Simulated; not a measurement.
Li3Bi (Fm-3m, No. 225, 4 atoms in the cell; start mp-23222), treated with PBEsol (PAW).

Run with plane-wave cutoff 500 eV, 14×14×14 k mesh, Fermi–Dirac smearing 0.1 eV, scalar-relativistic PAW data made under PBE.

Cell (relaxed at this level):

Space group Fm-3m (No. 225); a = b = c = 6.653 Å, α = β = γ = 90.00°

```csv
atom,site,symmetry,x,y,z
Li,8c,-43m,0.2500,0.2500,0.2500
Li,4b,m-3m,0.5000,0.5000,0.5000
Bi,4a,m-3m,0.0000,0.0000,0.0000
```
(The calculation used a cell of 4 atoms; values per cell refer to that cell.)

Problem. What does this level give for the band gap?

Solution. 
band gap: 0.39 eV (on the SCF k mesh)

Note: the relaxation could not lower the start's symmetry, so the cell can be a saddle point above a distorted one.

Spin–orbit coupling is not included; with these elements it can move the gap by several tenths of an eV or more.

Static lattice: no zero-point or thermal effects.

A start named mp-… is a Materials Project structure, which need not be a measured phase.
